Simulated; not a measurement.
The reference is Ti in the hcp (Mg type) structure (space group P6_3/mmc, No. 194; a = 2.9398 Å, c = 4.6540 Å; relaxed with 0.1 eV smearing). Axes: x lies along a and z along c of the hexagonal cell.

All numbers come from PBE, scalar-relativistic without spin-orbit coupling.

Strains are applied to the cell and any free atomic positions relax.

One change was made to it. Results:

The energy goes up by 8.4 meV/atom; the shortest interatomic distance falls by 0.0397 Å, from 2.880 Å to 2.841 Å.

### Question
What was done to the base?
(A) uniaxial strain ε_xx = −2.00 %
(B) uniaxial strain ε_xx = +1.50 %
(C) uniaxial strain ε_xx = −3.00 %
(D) uniaxial strain ε_xx = +0.50 %
(E) uniaxial strain ε_xx = +2.00 %

### Answer
C, uniaxial strain ε_xx = −3.00 %. For comparison, the energy relative to the base in the other runs: uniaxial strain ε_xx = +1.50 % gives +1.9 meV/atom; uniaxial strain ε_xx = +2.00 % gives +3.4 meV/atom; uniaxial strain ε_xx = −2.00 % gives +3.7 meV/atom; uniaxial strain ε_xx = +0.50 % gives +0.2 meV/atom.

Stability against distortions was not tested. All final runs are without spin polarisation.
